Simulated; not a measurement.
Input and output of a dielectric-response calculation for KInO2 (R-3m, 4 atoms in the cell).

Computed with LDA (PW92), default PAW files made with PBE (plane waves).

```yaml
crystal:
  lattice:
    - [1.65331, 0.95454, 6.09432]
    - [-1.65331, 0.95454, 6.09432]
    - [0.00000, -1.90908, 6.09432]
  atoms:
    - { symbol: K, position: [0.50000, 0.50000, 0.50000] }
    - { symbol: In, position: [0.00000, 0.00000, 0.00000] }
    - { symbol: O, position: [0.27127, 0.27127, 0.27127] }
    - { symbol: O, position: [0.72873, 0.72873, 0.72873] }
```

Reference input (self-consistent single point, DFT, LDA (PW92), plane waves, default PAW files made with PBE): basis.ecutwfc = 420 eV; kpoints.mp_grid.grid = 9 9 9; hamiltonian.xc = lda; hamiltonian.pseudopotentials = {kind: paw} (the program's default PAW files); scf.occupations.method = fixed. This run's input differs from it in these lines:

Input:
```diff
@@ -13,3 +13,3 @@
 kpoints:
-  mp_grid: { grid: [9, 9, 9] }
+  mp_grid: { grid: [7, 7, 7] }
 hamiltonian:
@@ -19,6 +19,3 @@
   occupations: { method: fixed }
-output:
-  forces: true
-  eigenvalues: true
-  stress: true
+dielectric: {}
```

Log, with long lists cut:

```
SCF iter   1: F=—  HF=-8065.679013 eV  |F-HF|=—  |Δ(HF+E_count)|=         —  Δρ=1.88e-2  dr2=1.82e-1  ethr=1.77e-3  ⟨swp⟩=4.7  Hψ=9542  notcnv=0  defer=180
all-band conjugate gradients solve this SCF's bands
preconditioner: auto → none
SCF iter   2: F=—  HF=-8065.648828 eV  |F-HF|=—  |Δ(HF+E_count)|=   3.02e-2  Δρ=1.34e-2  dr2=7.40e-2  ethr=5.34e-4  ⟨swp⟩=2.0  Hψ=4695  notcnv=0  defer=197
SCF iter   3: F=—  HF=-8065.628775 eV  |F-HF|=—  |Δ(HF+E_count)|=   2.01e-2  Δρ=2.40e-3  dr2=1.81e-3  ethr=2.18e-4  ⟨swp⟩=2.0  Hψ=3012  notcnv=0  defer=198
   [... lines left out ...]
SCF iter   6: F=—  HF=-8065.628120 eV  |F-HF|=—  |Δ(HF+E_count)|=   5.07e-5  Δρ=1.70e-5  dr2=9.11e-8  ethr=3.79e-9  ⟨swp⟩=2.2  Hψ=3141  notcnv=0  defer=5
SCF iter   7: F=—  HF=-8065.628120 eV  |F-HF|=—  |Δ(HF+E_count)|=   7.54e-9  Δρ=4.37e-6  dr2=1.02e-8  ethr=2.68e-10  ⟨swp⟩=2.2  Hψ=2866  notcnv=0  defer=5
SCF iter   8: F=—  HF=-8065.628120 eV  |F-HF|=—  |Δ(HF+E_count)|=   2.11e-9  Δρ=9.78e-7  dr2=5.71e-10  ethr=3.01e-11  ⟨swp⟩=2.0  Hψ=2668  notcnv=0  defer=5
SCF iter   9: F=-8065.628120 eV  HF=-8065.628120 eV  |F-HF|=8.19e-12  |Δ(HF+E_count)|=  1.57e-10  Δρ=1.20e-7  dr2=6.64e-12  ethr=1.00e-12  ⟨swp⟩=5.1  Hψ=7483  notcnv=0
SCF 1 converged in 9 iterations: F = -8065.628120 eV  dr2 = 6.64e-12
DFPT response loops at Γ: preconditioner auto → Resta (q_TF=auto, 2.498 Å⁻¹)  ε∞=5.3 (no band partly filled) …
── the response to a field inside a basis, on 8×8×8 k-points: an SCF that follows is theirs, and a resumed run solves both again ──
Crystal: 4 atoms, lattice volume = 57.706 Å³
Bands: 18, of which v1, the nominal top of the filled ones, is band 17 counted from 1 (16 counted from 0)
k-points: 60 of 512
Initial density: handed on by an earlier stage of this run
Initial wavefunctions: pseudopotential atomic-orbital guess (no wavefunctions were taken with the density)
Eigensolver: Dense (60 Hₖ)
   [... lines left out ...]
Free energy (F): -8065.628120 eV
Fermi energy:    7.430222 eV
   [... lines left out ...]
        -0.00000   -0.00000   -1.75938
    site 3:
        -2.28450    0.00000    0.00000
         0.00000   -2.28450   -0.00000
        -0.00000   -0.00000   -1.75938
  Z* charge neutrality: 6.997e-4 e pre-enforcement
  solved inside a basis spanned on kpoints, on 8×8×8 k-points, its susceptibility summed on 12×12×12: ε∞ is read to err by 1.4e-2, Z* by 2.2e-2 e (field_mesh …
```

The run's two SCFs took 13 iterations in all, the first of them 9.

Summary of the result:
- Free energy E − TS (on the zero of these files): -8065.6281 eV
- Top of the valence band (on the code's own zero): 7.43 eV
- Gap on the k-point mesh: 2.17 eV
- ε∞ with ions clamped, solved on 8×8×8 k-points with the susceptibility summed on 12×12×12 (xx, yy, zz): 4.22, 4.22, 3.48
- Born charges from the same response run (mean of the diagonal, e): K 1.24, In 2.98, O -2.11, O -2.11

The starting cell comes from a database of computed structures (which also holds hypothetical and non-ambient phases and stackings), without a prior relaxation at this level. Its lattice was rescaled by up to half a per cent.

Cost on one core of a shared machine: roughly 3 min.
